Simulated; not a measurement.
Terminations of the (0001) surface of hcp Ti, measured from the surface 'clean 1x1'. Atoms come from or go to: Ag: fcc Ag, Al: fcc Al, Hf: hcp Hf, In: tetragonal indium, Mg: hcp Mg, Pd: fcc Pd, Ru: hcp Ru, S: ⅛ S8(g), Sb: rhombohedral Sb, Se: trigonal Se, Si: silicon, Ti: hcp Ti, V: bcc V. ΔE is the energy of forming the row's surface from that one (negative: more stable at these reservoirs); the vacuum level's shift is aligned on the shared bottom. In the slab with V the bottom face's work function changes too, by more than the shift shown, so that shift is not a property of the top face alone. No zero-point or thermal terms. These are constructed structures in small cells; real faces may alloy, dewet or reconstruct in larger ones, and not all known structures of the face are among them. Slabs of six metal planes, about 12 Å without any added layer, Fermi-Dirac smearing of 0.1 eV. Bottom of the slabs: a bare face, its two planes held. Relaxed from the named starts with such symmetry as they have, on meshes of like density; energies extrapolated to zero smearing; no spin-orbit coupling, no U. Spin-polarised runs, if any, are marked in brackets, and their order is one that fits the cell; the others ran without spin. A dash marks a value that is undefined for that row (no clear gap, or no work function of a gapped slab) or was not read reliably on its mesh.

Level of theory: PBE (plane waves to 420 eV, PAW).

```tsv
surface	atoms added per 1x1	ΔE per 1x1 (eV)	shift of the vacuum level (eV)	work function (eV)
(√3x√3)R30° surface alloy, In on one Ti site of the top plane	+0.333 In, -0.333 Ti	-0.44	0.01	4.40
a layer of Pd in place of the second plane	+1 Pd, -1 Ti	-0.62	-0.19	4.20
(√3x√3)R30° layer of Se, one a cell, on the site that continues the host's stacking	+0.333 Se	[?]	0.24	4.63
a pseudomorphic layer of Ag in the host's stacking	+1 Ag	-0.52	-0.59	3.80
a pseudomorphic layer of Al in the other hollow	+1 Al	[?]	0.00	4.38
(√3x√3)R30° layer of S, one a cell, on the site that continues the host's stacking	+0.333 S	-1.13	0.30	4.69
a pseudomorphic layer of Si in the host's stacking	+1 Si	-0.33	0.70	5.09
(√3x√3)R30° layer of Sb, one a cell, on the site that continues the host's stacking	+0.333 Sb	-0.57	0.40	4.79
a pseudomorphic layer of Ru in the other hollow	+1 Ru	-0.35	-0.01	4.38
a layer of V in place of the third plane [spin, 1.9 μB a cell]	-1 Ti, +1 V	[?]	0.09	4.35
a layer of Hf in place of the third plane	+1 Hf, -1 Ti	0.21	0.00	4.37
a pseudomorphic layer of Mg in the host's stacking	+1 Mg	-0.33	-0.17	4.21
```

**Question.** Fill in the missing entries.

**Answer.** 
- (√3x√3)R30° layer of Se, one a cell, on the site that continues the host's stacking, ΔE per 1x1 (eV): -1.04
- a pseudomorphic layer of Al in the other hollow, ΔE per 1x1 (eV): -0.75
- a layer of V in place of the third plane [spin, 1.9 μB a cell], ΔE per 1x1 (eV): 0.49
